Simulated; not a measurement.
A periodic model of amorphous Si48N64 on monolayer 1H MoS2 (0001): The first 36 atoms are the crystal; the cell repeats, so the film has two interfaces. The lateral cell is the crystal's; the film's thickness and make-up were set by hand, and it can trade atoms with the crystal's faces.

The film was packed at random, melted and quenched on the CHGNet potential while the crystal's atoms were held, annealed with the faces free, and all was then relaxed with DFT. N atoms were pushed apart under 1.9 Å during the dynamics, to hinder bonds among them. The hot cell started wider than the set density and was brought back towards it in steps. It is the lowest in DFT energy of 4 quenches. It is a model cell: composition and starting density were chosen by hand. No dispersion term was used.

```
CELL_PARAMETERS angstrom
      9.55396     0.00000     0.00000
      0.00000    11.03196     0.00000
      0.00000     0.00000    19.97683
ATOMIC_POSITIONS crystal
  Mo 0.94511 0.22210 0.09001
  Mo 0.10958 0.47333 0.08665
  Mo 0.94449 0.72125 0.08852
  Mo 0.11237 0.97059 0.09002
  Mo 0.27725 0.22197 0.08467
  Mo 0.44388 0.47105 0.08924
  Mo 0.27763 0.72120 0.09018
  Mo 0.44435 0.97110 0.08656
  Mo 0.61243 0.22213 0.08719
  Mo 0.77742 0.47066 0.08956
  Mo 0.60995 0.72230 0.09164
  Mo 0.77651 0.97127 0.09129
  S  0.10785 0.13576 0.01101
  S  0.94175 0.39124 0.01016
  S  0.11014 0.63968 0.00912
  S  0.94349 0.89118 0.01301
  S  0.44852 0.13912 0.00472
  S  0.27834 0.39213 0.00851
  S  0.44546 0.63929 0.01165
  S  0.27593 0.88544 0.01099
  S  0.78180 0.13728 0.01223
  S  0.61079 0.39062 0.01035
  S  0.77568 0.63476 0.01235
  S  0.61346 0.88611 0.01150
  S  0.11502 0.13983 0.16668
  S  0.94651 0.38963 0.16772
  S  0.10973 0.63772 0.16656
  S  0.94559 0.88873 0.16825
  S  0.44260 0.13991 0.16307
  S  0.27437 0.38563 0.16419
  S  0.44361 0.63636 0.16889
  S  0.28128 0.88893 0.16737
  S  0.77704 0.14023 0.16791
  S  0.60952 0.38620 0.16772
  S  0.77908 0.63797 0.16803
  S  0.60597 0.89018 0.16844
  Si 0.43842 0.32293 0.29471
  Si 0.45431 0.66503 0.78079
  Si 0.14472 0.25263 0.57272
  Si 0.47913 0.10462 0.88784
  Si 0.44141 0.86121 0.66797
  Si 0.65719 0.17780 0.36089
  Si 0.01030 0.44465 0.46797
  Si 0.60655 0.21755 0.79493
  Si 0.20032 0.54100 0.34759
  Si 0.98274 0.60337 0.72111
  Si 0.91061 0.88718 0.72731
  Si 0.94367 0.69049 0.52799
  Si 0.41295 0.13020 0.63890
  Si 0.73871 0.01927 0.81390
  Si 0.13593 0.36607 0.70918
  Si 0.12408 0.08275 0.68590
  Si 0.21425 0.78089 0.35564
  Si 0.99412 0.85746 0.87020
  Si 0.45378 0.55686 0.36727
  Si 0.46633 0.33610 0.44116
  Si 0.15460 0.99025 0.39934
  Si 0.70030 0.42979 0.51073
  Si 0.74417 0.04076 0.51189
  Si 0.29349 0.21371 0.76422
  Si 0.34427 0.10833 0.49242
  Si 0.94886 0.74965 0.36691
  Si 0.67213 0.76245 0.34725
  Si 0.26556 0.84401 0.53194
  Si 0.75796 0.74237 0.81166
  Si 0.48021 0.89730 0.82026
  Si 0.90040 0.58620 0.90738
  Si 0.50828 0.38217 0.70051
  Si 0.53651 0.86904 0.47536
  Si 0.46760 0.98528 0.36963
  Si 0.16317 0.54091 0.59447
  Si 0.27743 0.52310 0.77422
  Si 0.45666 0.61051 0.64115
  Si 0.64936 0.26599 0.58575
  Si 0.43711 0.59798 0.50324
  Si 0.68377 0.04235 0.66161
  Si 0.75605 0.52062 0.63366
  Si 0.88821 0.12449 0.40600
  Si 0.70721 0.79957 0.60422
  Si 0.04671 0.99994 0.53936
  Si 0.15448 0.27086 0.42032
  Si 0.73967 0.59274 0.43598
  Si 0.12546 0.80682 0.64092
  Si 0.73102 0.49539 0.78327
  N  0.40270 0.76206 0.49628
  N  0.62816 0.61359 0.36628
  N  0.51268 0.99858 0.64382
  N  0.29697 0.92965 0.35536
  N  0.29023 0.85241 0.61827
  N  0.90510 0.73698 0.75023
  N  0.57813 0.50102 0.65347
  N  0.52579 0.25406 0.65129
  N  0.65688 0.12951 0.86560
  N  0.08118 0.13325 0.39353
  N  0.13562 0.38591 0.62363
  N  0.07392 0.26587 0.87525
  N  0.87061 0.70126 0.44613
  N  0.36501 0.60425 0.71197
  N  0.32685 0.36721 0.73540
  N  0.11452 0.42446 0.39455
  N  0.46715 0.01191 0.46392
  N  0.81424 0.66953 0.59197
  N  0.67685 0.88726 0.53016
  N  0.82868 0.18402 0.33383
  N  0.83351 0.49519 0.84993
  N  0.31928 0.17788 0.56848
  N  0.35059 0.59514 0.83876
  N  0.55641 0.32065 0.36632
  N  0.90589 0.96461 0.80446
  N  0.34065 0.57131 0.57638
  N  0.42371 0.20227 0.82356
  N  0.35328 0.46496 0.31274
  N  0.65722 0.87787 0.82201
  N  0.56846 0.85616 0.38951
  N  0.57495 0.31800 0.51066
  N  0.07394 0.30417 0.49865
  N  0.82221 0.78947 0.31392
  N  0.30329 0.09954 0.70412
  N  0.05656 0.56373 0.52410
  N  0.96054 0.24846 0.87200
  N  0.86770 0.74153 0.88091
  N  0.08552 0.66199 0.33187
  N  0.77983 0.90732 0.66377
  N  0.06574 0.82509 0.55355
  N  0.63424 0.63620 0.78807
  N  0.62251 0.57549 0.50389
  N  0.32595 0.23148 0.43823
  N  0.77382 0.38821 0.58615
  N  0.39961 0.97181 0.87845
  N  0.72125 0.12335 0.58762
  N  0.83940 0.51025 0.70865
  N  0.68960 0.10705 0.74237
  N  0.10572 0.21964 0.73890
  N  0.82934 0.45693 0.45215
  N  0.32705 0.66525 0.36769
  N  0.06703 0.11317 0.60443
  N  0.62117 0.36746 0.76902
  N  0.07050 0.92510 0.69326
  N  0.20820 0.98948 0.49229
  N  0.40731 0.48738 0.44354
  N  0.53482 0.09055 0.32253
  N  0.71582 0.12835 0.44283
  N  0.41871 0.82315 0.75347
  N  0.09259 0.65204 0.65341
  N  0.91700 0.02587 0.48709
  N  0.06924 0.85629 0.39285
  N  0.54688 0.74752 0.63463
  N  0.10294 0.49598 0.75553
```

Calculation: PBE, scalar-relativistic without spin-orbit coupling (plane waves to 420 eV, PAW). Sampling: a 3×2×1 Γ-centred mesh; Fermi-Dirac width 0.05 eV; no spin polarisation. On the 2D mesh stress components reach 3.7 GPa and force components 0.22 eV/Å. The crystal spans z = 0.1 to 3.4 Å (c = 20.0 Å).

The quench (nominally 840 K/ps over its main leg) was far faster than any real one, so the model tends to hold more defects than a real film. A cell of this size samples the disorder only roughly.

log10 of the states by slice (weights in the atoms' Voronoi cells, binned by the atoms' height, so slices without atoms are blank; states per eV and 1 Å slice, plus 0.01; Gaussian width 0.15 eV), x = z in Å, y = E - EF in eV:

```
|78070467666666666740|
|78070566666666666740|
|89080566566665666740|
|89080566555555555640|
|89080566456555566640|
|89080455456555566640|
|89070455456555445630|
|78060343234333334520|
|57050211001011223510|
|34020100000000001220|
|55040321000000024350|
|56040443211000024350|
|45050675533100012230|
|45040475644211113420|
|57050365533212235620|
|68070376543323456630|
|78070376545434567640|
|89080376656544668640|
|88080477666666777640|
|87080478776766767740|
|87080478776766777630|
|88090478776767777630|
|88090478677777777740|
|88080377677777777740|
|88080367677777777730|
|88080367777777776630|
|88080367777777776630|
|89090478777776777630|
|88080478677776776630|
|88080478677776777640|
|88080477677777777740|
|87080467777777777740|
|77070367777777777740|
|87080368777777777740|
```
Scale: ten equal steps from -2.000 (start of '0') to 1.520 (end of '9'), in the order '0123456789'; x runs from 0.499 to 19.5, y from -6.00 (bottom) to 2.25 (top).

The film has filled gap states; no band offsets are read from this model.
